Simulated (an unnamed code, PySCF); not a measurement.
An unnamed-code input for a self-consistent single point of Se (P3_121, 3 atoms in the cell) (DFT, PBE, plane waves, PAW files):

Unnamed-code input:
```yaml
# Se
crystal:
  lattice:
    - [4.547165, 0.000000, 0.000000]
    - [-2.273583, 3.937961, 0.000000]
    - [0.000000, 0.000000, 5.025601]
  atoms:
    - { symbol: Se, position: [0.217890, 0.000000, 0.333333] }
    - { symbol: Se, position: [0.000000, 0.217890, 0.666667] }
    - { symbol: Se, position: [0.782110, 0.782110, 0.000000] }
kpoints:
  mp_grid: { grid: [7, 7, 6] }
hamiltonian:
  xc: pbe
  pseudopotentials: { paw: { folder: ./paw }, kind: paw }
scf:
  occupations: { method: fixed }
output:
  forces: true
  eigenvalues: true
  stress: true
```

Q: Translate this input to PySCF.

A: This is the input that was run; spellings and numerical settings could be chosen otherwise.

```python
import numpy as np
from pyscf.pbc import gto, scf, dft

cell = gto.M(
    a=np.array([[4.547165, 0, 0],
              [-2.273583, 3.937961, 0],
              [0, 0, 5.025601]]),
    atom='''
Se        0.21789              0       0.333333
Se              0        0.21789       0.666667
Se        0.78211        0.78211              0
''',
    fractional=True,
    unit='Angstrom',
    basis='gth-dzvp-molopt-sr',
    pseudo='gth-pbe',
    ke_cutoff=50,
    precision=1e-07,
    max_memory=2000,
    verbose=4,
)

kpts = cell.make_kpts([7, 7, 6])
kdft = dft.KRKS(cell, kpts).multigrid_numint()
kdft.xc = 'PBE'
kdft.conv_tol = 1e-07
kdft.max_cycle = 50
kdft.kernel()

res = dict(e_tot=kdft.e_tot, converged=kdft.converged, nao=cell.nao, mesh=cell.mesh, nelectron=cell.nelectron)
np.savez('results.npz', **res)
eps, occ = np.array(kdft.mo_energy), np.array(kdft.mo_occ)
nk = len(kdft.kpts)
res.update(mo_energy=eps, mo_occ=occ)
print('electrons per cell = %.6f' % (occ.sum() / nk))
full = 1.0
print('highest filled level = %.6f Ha, lowest empty level = %.6f Ha' % (eps[occ > full].max(), eps[occ <= full].min()))
np.savez('results.npz', **res)
```

Basis settings and potentials, where a program has them, do not carry over. This input uses DFT PBE, Gaussian basis gth-dzvp-molopt-sr, GTH pseudopotentials gth-pbe, FFT density fitting with multigrid. Both were run: gap on the mesh 1.245 eV in the unnamed code and 1.232 in PySCF.

On the unnamed code: the starting cell comes from a database of computed structures (which also holds hypothetical and non-ambient phases and stackings), without a prior relaxation at this level. Its lattice was rescaled by a random factor within 2.5 % of one. Another mesh or the band path of this cell gives a smaller gap, so this value is not converged in the mesh.

On PySCF: the starting cell comes from a database of computed structures (which also holds hypothetical and non-ambient phases and stackings), without a prior relaxation at this level. Its lattice was rescaled by a random factor within 2.5 % of one. Values carry the incompleteness of an atom-centred basis.
